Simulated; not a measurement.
Base system: MoS2 in the 3R-MoS2 type structure (space group R3m, No. 160; layered, stacked along the Cartesian z axis).

```
MoS2
1.0
    1.58770     0.91666     6.19534
   -1.58770     0.91666     6.19534
    0.00000    -1.83332     6.19534
Mo S
1 2
Cartesian
  0.00000   0.00000   0.00009
  0.00000   0.00000  13.94500
  0.00000   0.00000  10.83567
```

All numbers come from r2SCAN+rVV10 (plane waves to 500 eV, PAW, scalar-relativistic without spin-orbit coupling), earlier PAW set.

Before the change:

- Band gap = 1.02 eV
- Density = 4.91 g/cm³
- Smallest direct gap = 1.79 eV
- Gap character = indirect, T → k = (0.167, -1/2, -0.167) in the run's primitive reciprocal basis

It is then changed as follows: a hydrostatic pressure of 15 GPa.

Problem. Predict the new band gap.

Solution. The band gap falls by 0.700 eV (1.02 eV → 0.33 eV).

Problem. Predict the new density.

Solution. The density grows by 0.91 g/cm³ (4.91 g/cm³ → 5.82 g/cm³).

Problem. Predict the new smallest direct gap.

Solution. The smallest direct gap decreases by 0.03 eV, from 1.79 eV to 1.76 eV.

Problem. How does this affect the gap character?

Solution. The gap character changes from indirect, T → k = (0.167, -1/2, -0.167) in the run's primitive reciprocal basis to indirect, T → Γ–S₀ (56 % along).

Load acts through the strain it causes; cell and atoms are relaxed under it. Whether these cells are dynamically stable was not tested. Competing high-pressure phases were not computed.

The program is an electronic-structure code.
